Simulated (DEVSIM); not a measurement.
Device: TiN/SiO2/p-Ge capacitor, at 300 K.

| layer (left to right) | material | thickness (nm) | Na (cm⁻³) |
|---|---|---|---|
| 1 | SiO2 | 2.50 | - |
| 2 | Ge | 5900 | 1e16 |

Metal gate on the left, work function 4.7 eV. Fixed charge at the semiconductor interface 0 cm⁻² (in units of +e); no interface traps.

The device is made up for the run: typed textbook-type constants, with dimensions and the other settings drawn at random. Values at 300 K.

```csv
parameter,SiO2,Ge
gap (eV),9,0.664
affinity (eV),0.9,4
permittivity,3.9,16
Nc (cm⁻³),-,1.04e19
Nv (cm⁻³),-,6e18
```

Simulated with DEVSIM: 1D Poisson equation in equilibrium, Boltzmann statistics, complete ionisation; no quantum confinement or tunnelling. Metal contacts follow the ideal Schottky-Mott rule: no Fermi-level pinning, no interface dipoles.

The substrate doping was swept, all else fixed.

```json
[
 {"substrate doping (cm^-3)": "5e14", "minimum of the low-frequency capacitance (μF/cm²)": "0.0275", "flat-band voltage (V)": "0.28", "threshold voltage (band bending 2φF) (V)": "0.45"},
 {"substrate doping (cm^-3)": "1e15", "minimum of the low-frequency capacitance (μF/cm²)": "0.0335", "flat-band voltage (V)": "0.26", "threshold voltage (band bending 2φF) (V)": "0.47"},
 {"substrate doping (cm^-3)": "2e15", "minimum of the low-frequency capacitance (μF/cm²)": "0.0426", "flat-band voltage (V)": "0.24", "threshold voltage (band bending 2φF) (V)": "0.49"},
 {"substrate doping (cm^-3)": "5e15", "minimum of the low-frequency capacitance (μF/cm²)": "…", "flat-band voltage (V)": "0.22", "threshold voltage (band bending 2φF) (V)": "…"},
 {"substrate doping (cm^-3)": "1e16", "minimum of the low-frequency capacitance (μF/cm²)": "0.0730", "flat-band voltage (V)": "0.20", "threshold voltage (band bending 2φF) (V)": "0.55"},
 {"substrate doping (cm^-3)": "2e16", "minimum of the low-frequency capacitance (μF/cm²)": "0.0928", "flat-band voltage (V)": "0.18", "threshold voltage (band bending 2φF) (V)": "0.58"}
]
```

Problem. Some entries are withheld; supply them.

Solution. 
- 5e15, minimum of the low-frequency capacitance (μF/cm²): 0.0560
- 5e15, threshold voltage (band bending 2φF) (V): 0.52
